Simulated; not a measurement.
Worked energetics: Si(100) with buckled dimers

Periodic model of Si(100) with buckled dimers, 5 layers (cell 7.7 x 15.3 Å; k mesh 2x1x1). These are PBE-D3(BJ) (plane waves to 420 eV, PAW) values and carry that method's errors. The slab states were run without spin polarisation. Saddle heights at 0 K without zero-point terms (NEB or saddle search) between ends relaxed from single starting guesses; cell and mesh not converged. The saddle order is not shown.

Elementary step: H2O dissociates at its O-H bond, O on Si and H on Si (intradimer).

The adsorption energy of H2O at the start, against the free H2O and the surface before it arrives, is -0.82 eV.

Total energies of the cell in eV (only differences have meaning):

```tsv
state	energy (eV)
start	-26284.684
top of the barrier	-26284.329
end	-26286.189
```

Problem. Work out the barrier, the reaction energy, the back barrier, whether reaction or desorption wins, the rate at 673 K and the temperature at which it reaches one per second, for an assumed prefactor of 1e13 per second.

Solution. Barrier = -26284.329 - (-26284.684) = 0.35 eV. Reaction energy = -26286.189 - (-26284.684) = -1.51 eV. Back barrier = -26284.329 - (-26286.189) = 1.86 eV.
Against the free H2O and the slab the top lies at adsorption energy + barrier = -0.82 + 0.35 = -0.47 eV, below the separated reactants, so on energy alone an adsorbed molecule reacts more readily than it leaves.
With equal prefactors, reaction over desorption at 673 K = exp((0.82 - 0.35) / 0.0580) = about 10^3.5; desorption usually has the larger prefactor, which lowers this ratio.
With an assumed prefactor of 1e13 per second, the rate at 673 K (kT = 0.0580 eV) is 1e13 x exp(-0.35 / 0.0580) = about 10^10.4 per second, and it reaches one per second at T = 0.35 / (8.617e-5 x ln 1e13) = about 140 K. A hydrogen atom moves in this step, so zero-point energy and tunnelling, left out here, usually make it faster, above all at low temperature.
